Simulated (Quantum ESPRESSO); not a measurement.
Worked example: self-consistent single point of CsCaBr3 (Pm-3m, 5 atoms in the cell) in Quantum ESPRESSO.

Level of theory: PBEsol, PseudoDojo standard norm-conserving (PBESOL) pseudopotentials (plane waves; Quantum ESPRESSO).

The change in words: lattice scaled by 0.98. Reference geometry:
```yaml
crystal:
  lattice:
    - [5.58365, 0.00000, 0.00000]
    - [0.00000, 5.58365, 0.00000]
    - [0.00000, 0.00000, 5.58365]
  atoms:
    - { symbol: Cs, position: [0.00000, 0.00000, 0.00000] }
    - { symbol: Ca, position: [0.50000, 0.50000, 0.50000] }
    - { symbol: Br, position: [0.50000, 0.00000, 0.50000] }
    - { symbol: Br, position: [0.00000, 0.50000, 0.50000] }
    - { symbol: Br, position: [0.50000, 0.50000, 0.00000] }
```

Reference input (self-consistent single point, DFT, PBEsol, plane waves, PseudoDojo standard norm-conserving (PBESOL) pseudopotentials): ecutwfc = 70 Ry; occupations = fixed; potentials = {Cs: Cs.upf, Ca: Ca.upf, Br: Br.upf}; K_POINTS = automatic 3 3 3 0 0 0; nbnd = 28; conv_thr = 1e-08 Ry. This run's input differs from it in these lines:

```diff
@@ -23,5 +23,5 @@
 CELL_PARAMETERS angstrom
-   5.58365000     0.00000000     0.00000000
-   0.00000000     5.58365000     0.00000000
-   0.00000000     0.00000000     5.58365000
+   5.47197700     0.00000000     0.00000000
+   0.00000000     5.47197700     0.00000000
+   0.00000000     0.00000000     5.47197700
 ATOMIC_POSITIONS crystal
```

The program printed (abridged):

```
     Self-consistent Calculation

     iteration #  1     ecut=    70.00 Ry     beta= 0.70

     Threshold (ethr) on eigenvalues was too large:
     Diagonalizing with lowered threshold

     c_bands:  1 eigenvalues not converged

     total energy              =    -219.02956612 Ry
     estimated scf accuracy    <       0.05826579 Ry

     iteration #  2     ecut=    70.00 Ry     beta= 0.70

     total energy              =    -219.04262216 Ry
     estimated scf accuracy    <       0.00496128 Ry

     iteration #  3     ecut=    70.00 Ry     beta= 0.70

     total energy              =    -219.04378558 Ry
     estimated scf accuracy    <       0.00029613 Ry

   [... 2 blocks of this kind left out ...]

     iteration #  6     ecut=    70.00 Ry     beta= 0.70

     total energy              =    -219.04388206 Ry
     estimated scf accuracy    <       0.00000002 Ry

     iteration #  7     ecut=    70.00 Ry     beta= 0.70
     End of self-consistent calculation

     highest occupied, lowest unoccupied level (ev):     3.0848    7.8321

!    total energy              =    -219.04388208 Ry
     estimated scf accuracy    <          8.5E-10 Ry

     convergence has been achieved in   7 iterations

     Forces acting on atoms (cartesian axes, Ry/au):

     atom    1 type  1   force =     0.00000000    0.00000000    0.00000000
   [... zero for the other atoms too ...]

     Total force =     0.000000     Total SCF correction =     0.000000

          total   stress  (Ry/bohr**3)                   (kbar)     P=       25.00
   0.00016992   0.00000000   0.00000000           25.00        0.00        0.00
   0.00000000   0.00016992   0.00000000            0.00       25.00        0.00
   0.00000000   0.00000000   0.00016992            0.00        0.00       25.00

   JOB DONE.
```

The run converged in 7 iterations. Against the reference run the free energy rises by 19.9 meV/atom, the pressure goes from 0.72 to 2.50 GPa and the gap on the mesh goes from 4.662 to 4.747 eV.

The starting cell comes from a database of computed structures (which also holds hypothetical and non-ambient phases and stackings), without a prior relaxation at this level. Its lattice was rescaled by a random factor within 2.5 % of one. For this run, on top of that: lattice scaled by 0.98.
